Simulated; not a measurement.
```yaml
crystal:
  lattice:
    - [5.35004, 0.00015, -0.22329]
    - [0.86165, 5.08861, -0.08436]
    - [-0.01587, -1.52420, 25.23791]
  atoms:
    - { symbol: Hf, position: [0.24613, 0.19590, 0.08953] }
    - { symbol: Hf, position: [0.66065, 0.64072, 0.07629] }
    - { symbol: Hf, position: [0.18875, 0.67800, 0.19418] }
    - { symbol: Hf, position: [0.77468, 0.22513, 0.17657] }
    - { symbol: O, position: [0.13917, 0.01331, 0.15264] }
    - { symbol: O, position: [0.82908, 0.89429, 0.21949] }
    - { symbol: O, position: [0.29264, 0.82776, 0.05260] }
    - { symbol: O, position: [0.93992, 0.33869, 0.03776] }
    - { symbol: O, position: [0.95183, 0.49025, 0.13512] }
    - { symbol: O, position: [0.45120, 0.48528, 0.13274] }
    - { symbol: O, position: [0.64022, 0.00975, 0.11254] }
    - { symbol: Hf, position: [0.28852, 0.26733, 0.29798] }
    - { symbol: Hf, position: [0.70174, 0.71121, 0.28013] }
    - { symbol: Hf, position: [0.21543, 0.75335, 0.40153] }
    - { symbol: Hf, position: [0.80141, 0.30055, 0.38394] }
    - { symbol: O, position: [0.16096, 0.08424, 0.35864] }
    - { symbol: O, position: [0.85096, 0.96542, 0.42558] }
    - { symbol: O, position: [0.33275, 0.90583, 0.25551] }
    - { symbol: O, position: [0.65745, 0.07270, 0.32266] }
    - { symbol: O, position: [0.01009, 0.41939, 0.23954] }
    - { symbol: O, position: [0.98013, 0.55922, 0.33862] }
    - { symbol: O, position: [0.48126, 0.55808, 0.34369] }
    - { symbol: O, position: [0.50901, 0.42046, 0.23449] }
    - { symbol: Hf, position: [0.32914, 0.33780, 0.50184] }
    - { symbol: Hf, position: [0.74369, 0.78260, 0.48857] }
    - { symbol: O, position: [0.69697, 0.15020, 0.52579] }
    - { symbol: O, position: [0.03833, 0.48840, 0.44301] }
    - { symbol: O, position: [0.04860, 0.63839, 0.54045] }
    - { symbol: O, position: [0.34976, 0.96868, 0.46562] }
    - { symbol: O, position: [0.53900, 0.49305, 0.44543] }
    - { symbol: Mo, position: [0.10551, 0.17515, 0.61475] }
    - { symbol: Mo, position: [0.58952, 0.18089, 0.60558] }
    - { symbol: Mo, position: [0.83400, 0.68149, 0.61189] }
    - { symbol: Mo, position: [0.34844, 0.67285, 0.60659] }
    - { symbol: Mo, position: [0.72560, 0.45801, 0.69865] }
    - { symbol: Mo, position: [0.23054, 0.45698, 0.69812] }
    - { symbol: Mo, position: [0.48028, 0.95735, 0.69980] }
    - { symbol: Mo, position: [0.97934, 0.95613, 0.69861] }
    - { symbol: Mo, position: [0.36898, 0.73860, 0.78929] }
    - { symbol: Mo, position: [0.87061, 0.73782, 0.78886] }
    - { symbol: Mo, position: [0.11630, 0.23932, 0.78931] }
    - { symbol: Mo, position: [0.61804, 0.23840, 0.78887] }
    - { symbol: Mo, position: [0.00769, 0.02100, 0.87956] }
    - { symbol: Mo, position: [0.50659, 0.01984, 0.87838] }
    - { symbol: Mo, position: [0.75631, 0.52009, 0.88007] }
    - { symbol: Mo, position: [0.26155, 0.51909, 0.87949] }
    - { symbol: Mo, position: [0.63886, 0.30406, 0.97160] }
    - { symbol: Mo, position: [0.15314, 0.29566, 0.96631] }
    - { symbol: Mo, position: [0.39736, 0.79642, 0.97268] }
    - { symbol: Mo, position: [0.88164, 0.80173, 0.96331] }
```

The first 30 atoms are the substrate (HfO2-m), the rest the film (Mo).

Values marked by level come from PBE (plane waves to 420 eV, PAW); r2SCAN (plane waves to 500 eV, PAW). Geometries and values that name no level are of the first. Scalar-relativistic, without spin–orbit coupling; the runs are not spin-polarised; PBE gaps are too small against experiment. Its k-point mesh 5×5×1, Fermi–Dirac width 0.05 eV.

Task: Describe the bonding at the interfaces and give the barriers.

Result: A periodic stack without vacuum, bcc Mo (1 1 0) on monoclinic HfO2 (0 1 0), one O vacancy in the substrate about 2 Å from each interface (film strained to the substrate, started from cuts of the bulks and a machine-learned relaxation; slabs Hf10O20 and Mo20, which can lie off the formulas): substrate slab Hf10O20, film Mo20, surface cells [[0, 1], [-1, 0]] and [[-2, 0], [-3, -2]], film strained by -2.3 and -1.3 %, outermost planes O/O and Mo/Mo as cut, which need not be the usual terminations and can put a slab off its formula.
- interface area = 27.2 Å²
- period = 25.20 Å
- heights between the nearest atoms of the two slabs at the two interfaces = 1.64 and 1.64 Å
- Hf–Mo contacts across the interfaces within 1.22 times the sum of covalent radii = 12, mean 3.33 Å
- Mo–O contacts across the interfaces within 1.22 times the sum of covalent radii = 6, mean 2.18 Å
- hole barrier (PBE) = 3.04 eV
- electron barrier (PBE) = 1.00 eV
- hole barrier (r2SCAN on the PBE geometry) = 3.35 eV
- electron barrier (r2SCAN on the PBE geometry) = 1.19 eV
